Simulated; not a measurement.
# A computed series for KMgF3: response to strain

The reference is KMgF$_{3}$ in the cubic perovskite structure (space group Pm-3m, No. 221; a = 4.054 Å).

Strains are applied to the cell and any free atomic positions relax.

Computed with PBE (PAW, no spin-orbit coupling).

Notes on the quantities. energy relative to the base: free energy F.

```
case                      pressure  energy relative to the base  band gap  smallest direct gap
------------------------  --------  ---------------------------  --------  -------------------
base                      0.01 GPa                   0 meV/atom   6.96 eV              7.28 eV
isotropic strain −3.00 %  7.42 GPa                 +25 meV/atom   7.65 eV              7.97 eV
isotropic strain −2.40 %  5.68 GPa                 +16 meV/atom   7.50 eV              7.82 eV
isotropic strain −1.80 %  4.08 GPa                +8.6 meV/atom   7.36 eV              7.68 eV
isotropic strain −1.20 %  2.61 GPa                +3.7 meV/atom   7.22 eV              7.54 eV
isotropic strain −0.60 %  1.25 GPa                +0.9 meV/atom   7.09 eV              7.41 eV
```

Stability against distortions was not tested.
